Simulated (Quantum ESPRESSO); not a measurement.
A user runs Quantum ESPRESSO on FeAl (P1, 2 atoms in the cell) and asks whether the run is sound. The aim is a self-consistent single point with DFT, PBE, plane waves, PSlibrary PAW (PBE) pseudopotentials.

Cell that was meant: a = 2.9100 Å, b = 2.9100 Å, c = 2.9100 Å, α = 90.00°, β = 90.00°, γ = 90.00°.

Part of the input:

```fortran
 ecutrho = 330,
 occupations = 'smearing',
 smearing = 'gaussian',
 degauss = 0.3,
/
&electrons
 conv_thr = 1e-10,
```

The program printed (abridged):

```
     file Al.pbe-n-kjpaw_psl.1.0.0.UPF: wavefunction(s)  3S 3P renormalized
   [... lines left out ...]
         2        Fe     tau(   2) = (  -0.0110650   0.0052730   0.0018420  )

     number of k points=   868  Gaussian smearing, width (Ry)=  0.3000

     Number of k-points >= 100: set verbosity='high' to print them.

     Dense  grid:    16831 G-vectors     FFT dimensions: (  32,  32,  32)

     Smooth grid:     9093 G-vectors     FFT dimensions: (  25,  25,  25)

     Initial potential from superposition of free atoms

     starting charge      10.9973, renormalised to      11.0000
     Self-consistent Calculation

     iteration #  1     ecut=    55.00 Ry     beta= 0.70

     Threshold (ethr) on eigenvalues was too large:
     Diagonalizing with lowered threshold

     total energy              =    -181.77793936 Ry
     estimated scf accuracy    <       0.05754867 Ry

     iteration #  2     ecut=    55.00 Ry     beta= 0.70

     total energy              =    -181.74181311 Ry
     estimated scf accuracy    <       0.49053232 Ry

     iteration #  3     ecut=    55.00 Ry     beta= 0.70

     total energy              =    -181.80936696 Ry
   [... lines left out ...]
   [... 14 lines left out ...]
     c_bands:  1 eigenvalues not converged
     c_bands:  1 eigenvalues not converged
     c_bands:  1 eigenvalues not converged
     c_bands:  1 eigenvalues not converged

     total energy              =    -181.80969427 Ry
     estimated scf accuracy    <          1.4E-10 Ry

     iteration # 10     ecut=    55.00 Ry     beta= 0.70
     c_bands:  1 eigenvalues not converged
     c_bands:  1 eigenvalues not converged
     c_bands:  1 eigenvalues not converged
     c_bands:  1 eigenvalues not converged
     c_bands:  1 eigenvalues not converged
     End of self-consistent calculation

     Number of k-points >= 100: set verbosity='high' to print the bands.

     the Fermi energy is    12.0513 ev

!    total energy              =    -181.80969430 Ry
     estimated scf accuracy    <          3.5E-11 Ry
     smearing contrib. (-TS)   =      -0.85170479 Ry
     internal energy E=F+TS    =    -180.95798951 Ry

     convergence has been achieved in  10 iterations

     Forces acting on atoms (cartesian axes, Ry/au):

     atom    1 type  1   force =    -0.01984379    0.00955178    0.00334583
     atom    2 type  2   force =     0.01984379   -0.00955178   -0.00334583

     Total force =     0.031503     Total SCF correction =     0.000001

          total   stress  (Ry/bohr**3)                   (kbar)     P=      316.18
   0.00213330  -0.00002182  -0.00000771          313.82       -3.21       -1.13
  -0.00002182   0.00215440   0.00000383           -3.21      316.92        0.56
  -0.00000771   0.00000383   0.00216035           -1.13        0.56      317.80

   JOB DONE.
```

### Question
Is this run sound? If not, what is wrong?

### Answer
The run is not sound. The fault is a smearing width that is far too large. A width of 0.3 Ry is several electronvolts: it moves electrons far across the Fermi level, and the free energy and its derivatives carry a large smearing term. To fix it, use a width small against the gap or band features. The run converged in 10 iterations without an error; against the sound input the free energy falls by 3.41 eV/atom, the pressure goes from -6.66 to 31.62 GPa and the largest force goes from 0.515 to 0.573 eV/Å. The full log also holds: “c_bands:  2 eigenvalues not converged”.

The sound input it was made from differs as follows (other fixes are possible):
```diff
- degauss = 0.3,
+ degauss = 0.0073499,
```

With that input, the run converged in 11 iterations: free energy E − TS -2466.8274 eV; Fermi level (on the code's own zero) 10.86 eV; pressure -6.66 GPa; largest force (vector length) 0.515 eV/Å (DFT, PBE, plane waves, PSlibrary PAW (PBE) pseudopotentials).

On the sound input: the starting cell has typed, rounded lattice constants, without a prior relaxation at this level. Its atoms were displaced at random from the sites of space group no. 221. Spin polarisation is off, so these values are for the non-magnetic state, while PBE favours a ferromagnetic one for ordered FeAl. With a pressure of about -7 GPa the cell is away from its equilibrium volume at this level.
